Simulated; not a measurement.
**ZrS2: S → O**

Start from ZrS$_{2}$ in the CdI2 type structure (space group P-3m1, No. 164; a = 3.6348 Å, c = 5.7197 Å; layered, stacked along the Cartesian z axis).

It is then changed as follows: every S is replaced by O; the structure is relaxed again.

The values are results of PBE-D3(BJ), spin-orbit coupling left out, not measurements. k-mesh 12×12×7 (Γ-centred); smearing 0.05 eV (Fermi–Dirac), for the changed cell.

The volume per atom drops by 7.67 Å³ to 14.14 Å³ and the density goes up by 0.88 g/cm³ to 4.82 g/cm³. The lattice parameter a shrinks by 0.372 Å to 3.263 Å and the c/a ratio falls by 0.164, from 1.574 to 1.410. The shortest interatomic distance drops by 0.440 Å (2.557 Å → 2.117 Å) and the band gap increases by 3.31 eV (0.66 eV → 3.97 eV). The gap character becomes indirect, K–Γ (65 % along) → K (base: indirect, Γ → L) and the smallest direct gap goes up by 3.02 eV, from 1.41 eV to 4.43 eV. The width of the top valence band shrinks by 1.23 eV to 0.84 eV and the electron mass amounts to 1.1 mₑ along c, 1.0 mₑ across (at K).

Final structure:

```
ZrO2
1.0
    3.26294     0.00000     0.00000
   -1.63147     2.82579     0.00000
    0.00000     0.00000     4.60082
Zr O
1 2
Cartesian
  0.00000   0.00000   0.00000
  0.00000   1.88386   0.96559
  1.63147   0.94193   3.63523
```

Masses are band curvatures over ±0.01 Å⁻¹ around the edge. Whether these cells are dynamically stable was not tested. As relaxed here, ZrO2 is a hypothetical phase, not in the database extracts checked.
